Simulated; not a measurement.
Starting structure for the (30-32) surface of hcp Zr in its 1x1 cell, outermost plane spacing 0.88 Å in the ideal cut.

```xyz
24
Lattice="3.2325 0.0000 0.0000 0.0000 16.4897 0.0000 0.0000 0.0000 26.0000" Properties=species:S:1:pos:R:3 pbc="T T T"
Zr     0.0000    14.6403     8.1726
Zr     1.6162     0.8989     8.1726
Zr     1.6162     8.8269     9.0503
Zr     0.0000    11.5752     9.0503
Zr     0.0000     3.0135     9.9280
Zr     1.6162     5.7618     9.9280
Zr     1.6162    13.6898    10.8057
Zr     0.0000    16.4381    10.8057
Zr     0.0000     7.8764    11.6834
Zr     1.6162    10.6247    11.6834
Zr     1.6162     2.0630    12.5611
Zr     0.0000     4.8113    12.5611
Zr     0.0000    12.7393    13.4389
Zr     1.6162    15.4876    13.4389
Zr     1.6162     6.9259    14.3166
Zr     0.0000     9.6742    14.3166
Zr     0.0000     1.1125    15.1943
Zr     1.6162     3.8608    15.1943
Zr     1.6162    11.7888    16.0720
Zr     0.0000    14.5371    16.0720
Zr     0.0000     5.9754    16.9497
Zr     1.6162     8.7237    16.9497
Zr     1.6162     0.1620    17.8274
Zr     0.0000     2.9103    17.8274
```

These are PBE (plane waves to 420 eV, PAW) values and carry that method's errors.

Set-up: 24 atoms, 9.7 Å thick at the start (thin: gaps and levels are the slab's own); mesh 12x3x1; 0.1 eV smearing; dipole correction on; all atoms relaxed; held to the start's symmetry, so lower structures may exist; no spin, no spin-orbit, no U.

**Question.** Which atoms move most when this structure relaxes, how far, and what energy is gained?

**Answer.** the energy falls by 0.45 eV. Moves over a fifth of the largest (Å, atoms counted from 1):

| atom | Δx | Δy | Δz |
|---|---|---|---|
| Zr2 | 0.00 | -0.27 | 0.15 |
| Zr23 | 0.00 | 0.27 | -0.15 |
| Zr4 | 0.00 | -0.13 | 0.14 |
| Zr21 | 0.00 | 0.13 | -0.14 |
| Zr1 | 0.00 | -0.10 | 0.12 |
| Zr24 | 0.00 | 0.10 | -0.12 |
| Zr3 | 0.00 | -0.06 | 0.12 |
| Zr5 | 0.00 | -0.12 | 0.05 |
| Zr20 | 0.00 | 0.12 | -0.05 |
| Zr22 | 0.00 | 0.06 | -0.12 |
| Zr12 | 0.00 | 0.02 | -0.11 |
| Zr13 | 0.00 | -0.02 | 0.11 |
| Zr6 | 0.00 | -0.07 | 0.03 |
| Zr9 | 0.00 | 0.02 | -0.07 |
| Zr16 | 0.00 | -0.02 | 0.07 |
| Zr19 | 0.00 | 0.07 | -0.03 |
| Zr8 | 0.00 | -0.03 | 0.06 |
| Zr17 | 0.00 | 0.03 | -0.06 |

Path of the relaxation:

| step | E − E_final (eV) | largest force component (eV/Å) |
|---|---|---|
| 1 | 0.449 | 0.508 |
| 2 | 0.068 | 0.310 |
| 3 | 0.012 | 0.068 |
| 4 | 0.003 | 0.048 |
| 5 | 0.002 | 0.030 |
| 6 | 0.000 | 0.034 |
| 7 | 0.000 | 0.010 |
| 8 | 0.000 | 0.010 |
